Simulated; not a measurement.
**A computed series for InAs: response to strain**

Consider InAs in the zinc blende structure (space group F-43m, No. 216).

```
CELL_PARAMETERS angstrom
      0.00000     3.05478     3.05478
      3.05478     0.00000     3.05478
      3.05478     3.05478     0.00000
ATOMIC_POSITIONS crystal
  In 0.00000 0.00000 0.00000
  As 0.25000 0.25000 0.25000
```

Cartesian axes are those of the cell as printed.

Strains are applied to the cell and any free atomic positions relax.

Computed with r2SCAN, PAW, 500 eV (no SOC).

Candidates:
(a) uniaxial strain ε_zz = −0.50 %
(b) uniaxial strain ε_zz = −2.00 %
(c) uniaxial strain ε_zz = −2.50 %
(d) uniaxial strain ε_zz = −1.50 %

Notes on the quantities. energy relative to the base: free energy F.

### Question
Order them by energy relative to the base, lowest first.

### Answer
(a) uniaxial strain ε_zz = −0.50 % (+0.2 meV/atom), (d) uniaxial strain ε_zz = −1.50 % (+1.6 meV/atom), (b) uniaxial strain ε_zz = −2.00 % (+2.9 meV/atom), (c) uniaxial strain ε_zz = −2.50 % (+4.6 meV/atom)

No phonon test of stability was made.
